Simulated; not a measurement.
The structure below was relaxed with plane-wave PAW DFT at the LDA level (unnamed code 420 eV), scalar-relativistic without spin-orbit coupling, at pressure 30 GPa.

```yaml
crystal:
  lattice:
    - [0.00000, 2.08979, 2.08979]
    - [2.08979, 0.00000, 2.08979]
    - [2.08979, 2.08979, 0.00000]
  atoms:
    - { symbol: Al, position: [0.00000, 0.00000, 0.00000] }
    - { symbol: N, position: [0.25000, 0.25000, 0.25000] }
```

Find the space group and the Wyckoff positions, keeping the origin and the Cartesian axes of this cell.

Space group F-43m (No. 216); a = 4.1796 Å, b = 4.1796 Å, c = 4.1796 Å, α = 90.00°, β = 90.00°, γ = 90.00°

```
atom  site  symmetry       x       y       z
----  ----  --------  ------  ------  ------
Al      4a      -43m  0.0000  0.0000  0.0000
N       4c      -43m  0.2500  0.2500  0.2500
```

Load acts through the strain it causes; cell and atoms are relaxed under it. Whether these cells are dynamically stable was not tested. Tetrahedral semiconductors of this kind turn to denser phases somewhere between about 1 and 50 GPa; those were not computed, so compressed cells here can lie past the real transition. The cell was made from AlN in the zinc blende structure (space group F-43m, No. 216) by this change: pressure 30 GPa. This is not the structure that AlN has at room temperature and ambient pressure.
